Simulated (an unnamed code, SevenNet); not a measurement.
For BaS3 (P-42₁m, No. 113), the machine-learned potential SevenNet-l3i5 (trained on PBE and PBE+U data) gives:

- equilibrium lattice constant a: 6.945 Å
- lattice parameter c: 4.289 Å

**Question.** What does Hartree–Fock in the unnamed code (plane waves, PAW) give for the same quantities?

**Answer.** 
- lattice constant a: 7.208 Å (goes up by 3.8 %)
- lattice parameter c: 4.465 Å (goes up by 4.1 %)

Changes are worked out from the printed values.

Unless a cell is named, each level is at its own relaxed cell (SevenNet-l3i5 25.86, Hartree–Fock 29.00 Å³/atom).

The unnamed code's density-functional and Hartree–Fock values are scalar-relativistic unless marked +SOC, with PAW data made under PBE.

The unnamed code is a first-principles code.
